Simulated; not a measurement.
Start of a relaxation of (Si,Sn) alloy cell Sn3Si5 (diamond start), prepared with a machine-learned potential:

```xyz
32
Lattice="-5.8948 5.8886 5.8880 5.8865 -5.8975 5.8885 5.8852 5.8879 -5.8968" Properties=species:S:1:pos:R:3 pbc="T T T"
Sn     5.8763     2.7031    -2.8972
Sn     5.8931     0.0279     0.1040
Si     5.6069    -2.9884     3.0342
Sn     2.8589     6.0658    -2.9121
Si     0.0582     0.1041    -0.4237
Si     3.0173     2.8155    -0.0930
Si     3.2220    -0.0035     2.9916
Si     5.9916     2.9142     2.9839
Si     3.0916    -2.9807     6.0055
Si    -0.1466     5.9583     0.1092
Sn    -0.0368     3.0548     2.8932
Si     2.9120     5.9950     2.9918
Si    -0.0660     0.0529     5.8673
Sn     2.9316     2.8343     5.5957
Si    -2.9415     5.7264     2.9941
Sn    -3.0565     2.9860     5.9767
Sn     1.6279    -1.4261     4.5018
Si     7.3647     1.7484     1.4289
Sn     1.2896     4.3265    -1.3284
Si    -1.3949     1.5142     4.5444
Sn     1.5591     1.2634     1.4040
Sn     4.3756     4.3722     1.5216
Si     4.6678     1.3794     4.2917
Si    -4.4733     4.4300     4.2971
Si    -1.5839     4.5350     1.4046
Si     1.4669     7.1066     1.4460
Si     1.5177     4.6068     4.3050
Si     4.3018    -4.3896     4.4419
Sn     1.3859     1.4618     7.5363
Sn     4.5754     4.5676    -4.6134
Si     4.2073     1.2934    -1.4730
Si     4.4238    -1.5061     1.6266
```

Level of theory: PBE (plane waves to 420 eV, PAW). No spin–orbit coupling. Its k-point mesh 3×3×3, Fermi–Dirac width 0.01 eV.

Held fixed: nothing of the cell; free forces relaxed under 0.03 eV/Å.

Task: What does it relax into, and how much energy is released?

Result: The energy falls by 0.266 eV, and the end has space group P1.

```xyz
32
Lattice="-5.9130 5.9004 5.8960 5.9062 -5.9137 5.9025 5.8958 5.8965 -5.9093" Properties=species:S:1:pos:R:3 pbc="T T T"
Sn     5.8983     2.7652    -2.9313
Sn     5.9166     0.0333     0.0802
Si     5.6507    -2.9999     3.0299
Sn     2.9268     6.0630    -2.9303
Si     0.0471     0.0578    -0.3216
Si     3.0212     2.8267    -0.1197
Si     3.2180    -0.0209     2.9764
Si     6.0096     2.9093     2.9883
Si     3.0585    -2.9695     6.0148
Si    -0.1249     5.9177     0.1108
Sn    -0.0380     3.0607     2.9383
Si     2.8828     5.9712     2.9854
Si    -0.0811     0.0447     5.8630
Sn     2.9462     2.8802     5.6413
Si    -2.9885     5.7770     2.9852
Sn    -3.0430     2.9670     5.9822
Sn     1.6182    -1.4167     4.5112
Si     7.4133     1.7138     1.4840
Sn     1.3193     4.3334    -1.3777
Si    -1.4077     1.5140     4.5497
Sn     1.5928     1.3405     1.3850
Sn     4.4018     4.3751     1.4898
Si     4.6427     1.3765     4.3252
Si    -4.4903     4.4522     4.3123
Si    -1.6003     4.5237     1.4403
Si     1.4319     7.1530     1.4815
Si     1.5228     4.5823     4.3213
Si     4.3366    -4.4130     4.4386
Sn     1.3536     1.4348     7.4799
Sn     4.5421     4.5238    -4.6118
Si     4.2497     1.3390    -1.4970
Si     4.4415    -1.5173     1.6454
```
